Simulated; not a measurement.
Start from MoP (space group P-6m2, No. 187; a = 3.2409 Å, c = 3.1954 Å).

(Cell as relaxed with PBE.)

Levels (PAW, earlier PAW set): PBE (420 eV, no spin-orbit coupling); PBEsol (420 eV, no spin-orbit coupling).

Each level relaxes its own structure.

```csv
base,PBE,PBEsol
volume per atom,14.53 Å³,14.13 Å³
lattice parameter a,3.241 Å,3.206 Å
band gap,zero,zero
```

Perturbation: Re takes the place of Mo on all its sites; the structure is relaxed again.

| quantity | PBE | PBEsol |
|---|---|---|
| c/a ratio | 0.895 | 0.897 |
| shortest interatomic distance | 2.437 Å | 2.416 Å |
| band gap | zero | zero |

PBE's c/a ratio lies 0.002 below PBEsol's; PBE's shortest interatomic distance lies 0.021 Å above PBEsol's (0.9 %); the two agree on the band gap. Neither level is exact; PBEsol is the comparison here, not a measurement.

No phonon test of stability was made. As relaxed here, ReP is a hypothetical phase, not in the database extracts checked. The final runs are not spin-polarised. An odd electron count without spin: MoP.
